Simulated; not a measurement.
Base system: Be in the hcp (Mg type) structure (space group P6_3/mmc, No. 194; relaxed with 0.1 eV smearing).

```xyz
2
Lattice="2.2627 0.0000 0.0000 -1.1314 1.9596 0.0000 0.0000 0.0000 3.5664" Properties=species:S:1:pos:R:3 pbc="T T T"
Be     0.0000     1.3064     2.6748
Be     1.1314     0.6532     0.8916
```

Cartesian axes are those of the cell as printed.

The values are results of PBE (plane waves to 420 eV, PAW, spin-orbit coupling left out), not measurements.

Modification: biaxial strain −0.51 %, plane normal [001], relaxed out of plane (Cartesian); in-plane vectors clamped, the third vector and the atoms free.

What does the calculation give for the out-of-plane strain and in-plane stress after the change?

The out-of-plane strain is +0.03 %; the mean in-plane stress (compression positive) is +1.8 GPa.

No phonon test of stability was made.

The program is a code for electronic structure.
